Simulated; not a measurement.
# Sensitivity of a calculation on FeBiO3 (R3c, 10 atoms in the cell) to its settings

```xyz
10
Lattice="2.7941 1.6132 4.6357 -2.7941 1.6132 4.6357 0.0000 -3.2263 4.6357" Properties=species:S:1:pos:R:3 pbc="T T T"
Fe     0.0000     0.0000     3.1060
Fe     0.0000     0.0000    10.0596
Bi     0.0000     0.0000     6.9388
Bi     0.0000     0.0000    13.8924
O     -2.3713     0.0865     6.2799
O      1.1107    -2.0968     6.2799
O      1.2605     2.0103     6.2799
O      1.5335     0.3972     8.5977
O     -0.4228    -1.5267     8.5977
O     -1.1107     1.1295     8.5977
```
Moments meant for the start (each program seeds them in its own way; μB, in the order of the atoms Fe Fe Bi Bi O O O O O O): 4.0 4.0 0.0 0.0 0.0 0.0 0.0 0.0 0.0 0.0.

Base run A: PBE+U, harder PAW files (source: dft), self-consistent single point.

Its settings: kpoints.mp_grid.grid = 3 3 3; hamiltonian.xc = pbe; hamiltonian.pseudopotentials = {kind: paw, source: dft}; hamiltonian.hubbard.sites = [{species: Fe, l: d, u_eff: 5.3}] eV; hamiltonian.hubbard.projectors = ortho-atomic; magnetization.spin_polarized = true; scf.occupations.method = fermi_dirac; scf.occupations.width = 0.05 eV.

The starting cell comes from a database of computed structures (which also holds hypothetical and non-ambient phases and stackings), without a prior relaxation at this level. Run A is ferromagnetic, as typed at the start; other orders were not searched systematically. With U or open f shells several self-consistent states can exist. The program warned that, by what it read of turns of the moments, another magnetic order lies lower. In the base run, with a pressure of about 7 GPa the cell is away from its equilibrium volume at this level. The program's pressure includes its estimate of the finite-basis (Pulay) stress.

ΔF is the free energy per atom less that of run A. A dash stands where there is no value to compare (another energy zero or no entropy term, no result, no spin, no clean gap, or a mesh too coarse for one). Total energies depend on the potentials, the functional and any Hubbard or dispersion term, so they are compared only between runs that share all of them.

These are the values that this program gave, and no reference: magnets with a U can end in a higher state.

Run A gave: pressure (GPa) 6.89; largest force (eV/Å) 0.265; size of the net moment (μB/atom) 1.00; Hubbard energy (eV/atom) 0.342; k-points 6; valence electrons 114.

Runs:
- B: hamiltonian.hubbard.sites: [{species: Fe, l: d, u_eff: 5.3}] eV → default; hamiltonian.hubbard.projectors: ortho-atomic → default; magnetization.spin_polarized: true → default [PBE without spin polarization, so Fe has no moment]
- C: hamiltonian.xc: pbe → revpbe [revPBE+U]
- D: moments along [0, 0, 1] (4 4 0 0 0 0 0 0 0 0 μB); magnetization.spin_polarized: true → default; magnetization.noncollinear: default → true; magnetization.spin_orbit: default → true; spin_axis: default → 0 0 1 [PBE+U with spin-orbit coupling]
- E: 1 x 1 x 2 supercell, mesh divided and rounded up; kpoints.mp_grid.grid: 3 3 3 → 3 3 2
- F: hamiltonian.hubbard.sites: [{species: Fe, l: d, u_eff: 5.3}] eV → [{species: Fe, l: d, u_eff: 8.0}] eV
- G: scf.algorithm: default → direct_min
- H: scf.mixing.algorithm: default (the program chose MSR1) → broyden; scf.mixing.beta_mag: default → 1
- I: scf.mixing.preconditioner: default (the program chose Resta) → kerker
- J: scf.lower_state_search: default → standard

Problem. What does run F change against A?

Solution. The pressure goes from 6.89 to 7.57 GPa, the largest force goes from 0.265 to 0.453 eV/Å and the size of the net moment stays at 1.00 μB/atom.

Problem. What does run D change against A?

Solution. The pressure goes from 6.89 to 7.14 GPa, the largest force goes from 0.265 to 0.245 eV/Å and the size of the net moment stays at 1.00 μB/atom.

Problem. What does run J change against A?

Solution. The free energy falls by 40.4 meV/atom, the pressure goes from 6.89 to 5.71 GPa, the largest force goes from 0.265 to 0.482 eV/Å and the size of the net moment goes from 1.00 to 0.00 μB/atom. The search left the ferromagnetic state of run A for the antiferromagnetic one, which lies lower, so these changes come from the magnetic order.

| run | ΔF (meV/atom) | pressure (GPa) | largest force (eV/Å) | size of the net moment (μB/atom) | Hubbard energy (eV/atom) | k-points | valence electrons |
|---|---|---|---|---|---|---|---|
| A | 0.00 | 6.89 | 0.265 | 1.00 | 0.342 | 6 | 114 |
| B | – | -8.03 | 0.845 | – | – | 6 | 114 |
| C | – | 9.93 | 0.314 | 1.00 | 0.339 | 6 | 114 |
| D | – | 7.14 | 0.245 | 1.00 | 0.342 | 7 | 114 |
| E | 0.26 | 6.90 | 0.262 | 1.00 | 0.342 | 8 | 228 |
| F | – | 7.57 | 0.453 | 1.00 | 0.455 | 6 | 114 |
| G | 0.00 | 6.89 | 0.265 | 1.00 | 0.342 | 6 | 114 |
| H | 0.00 | 6.89 | 0.265 | 1.00 | 0.342 | 6 | 114 |
| I | 0.00 | 6.89 | 0.265 | 1.00 | 0.342 | 6 | 114 |
| J | -40.4 | 5.71 | 0.482 | 0.00 | 0.365 | 6 | 114 |

Keys are those of the program.
